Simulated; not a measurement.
(AlSb)4/(GaSb)5 zinc blende (111) superlattice on InP, space group P3m1.

```
CELL_PARAMETERS angstrom
      4.21436     0.00000     0.00000
     -2.10718     3.64974     0.00000
      0.00000     0.00000    32.97787
ATOMIC_POSITIONS crystal
  Al 0.00000 0.00000 0.00057
  Sb 0.00000 0.00000 0.08204
  Al 0.33333 0.66667 0.11220
  Sb 0.33333 0.66667 0.19359
  Al 0.66667 0.33333 0.22374
  Sb 0.66667 0.33333 0.30515
  Al 0.00000 0.00000 0.33533
  Sb 0.00000 0.00000 0.41681
  Ga 0.33333 0.66667 0.44659
  Sb 0.33333 0.66667 0.52765
  Ga 0.66667 0.33333 0.55724
  Sb 0.66667 0.33333 0.63838
  Ga 0.00000 0.00000 0.66801
  Sb 0.00000 0.00000 0.74915
  Ga 0.33333 0.66667 0.77878
  Sb 0.33333 0.66667 0.85989
  Ga 0.66667 0.33333 0.88946
  Sb 0.66667 0.33333 0.97059
```

These are PBE (plane waves to 420 eV, PAW) values and carry that method's errors. Spin–orbit coupling is left out; with elements this heavy it can move edges by tenths of an eV. Its k-point mesh 9×9×1, Fermi–Dirac width 0.01 eV.

List the levels next to the gap at Γ of this cell's own (folded) zone, from the top of the valence band (the table ends after a fixed count of bands, which can cut a degenerate set).


| band | E − E_v (eV) |
|---|---|
| v4 | -0.195 |
| v3 | -0.195 |
| v2 | 0.000 |
| v1 | 0.000 |
| c1 | 0.286 |
| c2 | 0.935 |
| c3 | 1.022 |
| c4 | 1.188 |
